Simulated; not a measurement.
Given:

Host crystal: alpha cristobalite, with a band gap (PBE, scalar-relativistic without spin-orbit coupling).

End structure of CO on the (101) surface of alpha cristobalite (a metastable polymorph) (every outer O closed by H; a constructed slab, bottom: O), one in a cell of 44 Å², started at the site 'top O':

```
CELL_PARAMETERS angstrom
      5.08305     0.00000     0.00000
      0.00000     8.73100     0.00000
      0.00000     0.00000    29.00000
ATOMIC_POSITIONS crystal
  O  0.84025 0.17078 0.36023
  O  0.19192 0.45773 0.36063
  Si 0.79745 0.09103 0.41061
  O  0.82663 0.90518 0.40492
  Si 0.27273 0.53864 0.41033
  O  0.50006 0.12098 0.42955
  O  0.52545 0.65126 0.40328
  O  0.02191 0.63473 0.42838
  O  0.00162 0.16350 0.44839
  Si 0.76255 0.74240 0.42992
  O  0.33595 0.40523 0.44813
  Si 0.29806 0.22320 0.45987
  O  0.68036 0.77351 0.48314
  O  0.35768 0.19775 0.51424
  Si 0.65079 0.74793 0.53796
  O  0.70352 0.56827 0.54950
  Si 0.26420 0.22890 0.56706
  O  0.35312 0.79619 0.55214
  O  0.49238 0.32550 0.59384
  O  0.99094 0.32479 0.56709
  O  0.85188 0.86263 0.56503
  Si 0.75440 0.43166 0.58719
  O  0.22111 0.06307 0.59243
  Si 0.14627 0.88262 0.58607
  O  0.82317 0.50588 0.63752
  O  0.13342 0.79447 0.63628
  H  0.95283 0.26135 0.35900
  H  0.33628 0.43826 0.33958
  H  0.94438 0.59324 0.63744
  H  0.29288 0.79315 0.65527
  C  0.59852 0.77208 0.70087
  O  0.75145 0.75541 0.72880
```

Set-up: 32 atoms, 9.2 Å thick at the start with caps and adatoms under the adsorbate (thin: gaps and levels are the slab's own); mesh 4x3x1; 0.01 eV smearing; dipole correction on; 15 atoms held, the rest relaxed; no symmetry held; no spin, no spin-orbit, no U. At the end no host atom lies within bonding distance. In D3-corrected PBE it is, or lies within 0.03 eV of, the lowest of the starts that converged.

A negative adsorption energy means that the adsorbate is more stable on the surface than in its reference.

### Question
What gap of the slab on its k-mesh does the program with PBE with D3(BJ) dispersion give?

### Answer
4.74 eV

### Question
Predict the adsorption energy against CO(g) from PBE with D3(BJ) dispersion.

### Answer
-0.28 eV

### Question
What highest filled level below the top vacuum level does PBE with D3(BJ) dispersion give?

### Answer
7.28 eV

### Question
Estimate the change of the step from the bottom to the top vacuum level, against the clean slab that PBE with D3(BJ) dispersion returns for this input.

### Answer
-0.36 eV
